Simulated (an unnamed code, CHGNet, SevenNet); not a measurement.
## ZrO2 (P4₂/nmc, No. 137; high-temperature phase): properties by level of theory

```csv
level (code),lattice constant a (Å),lattice parameter c (Å)
CHGNet-r²SCAN (CHGNet),3.607,5.225
SevenNet-0 (SevenNet),3.643,?
LDA (unnamed code),3.558,5.113
PBE-D3(BJ) (unnamed code),3.601,5.224
r²SCAN (unnamed code),3.601,5.229
```

Task: Some entries are withheld; supply them.

Result: 
- SevenNet-0 (SevenNet), lattice parameter c (Å): 5.311

The unnamed code's density-functional and Hartree–Fock values are scalar-relativistic unless marked +SOC, with PAW data made under PBE.

The unnamed code is a program for electronic structure.
